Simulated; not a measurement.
Stackings of Li, each relaxed in full; most need not occur in nature. Hexagonality is the share of layers with hexagonal neighbours. Left out are stackings that lost their coordination; one stacking stands for each hexagonality.

All values below come from PBE (plane waves to 420 eV, PAW). Scalar-relativistic, without spin–orbit coupling.

| polytype (h, c layers) | hexagonality (%) | energy over the cubic stacking (meV/atom) |
|---|---|---|
| 21R (hccccch) | 28.60 | 0 |
| 6H (hcchcc) | 33.30 | 0 |
| 5H (hccch) | 40.00 | 0 |
| 12R (hcch) | 50.00 | 0 |
| 21R (hcchhhc) | 57.10 | 0 |
| 9R (hch) | 66.70 | 0 |
| 8H (hchhhchh) | 75.00 | 0 |
| 21R (hchhhhh) | 85.70 | 0 |
| 2H (hh) | 100.0 | 0 |

The zeros are rounded, not exact: each of these stackings lies within 1 meV/atom of the cubic one.

So at this level the close-packed stackings of Li are nearly degenerate, and the rows give no ranking among them.
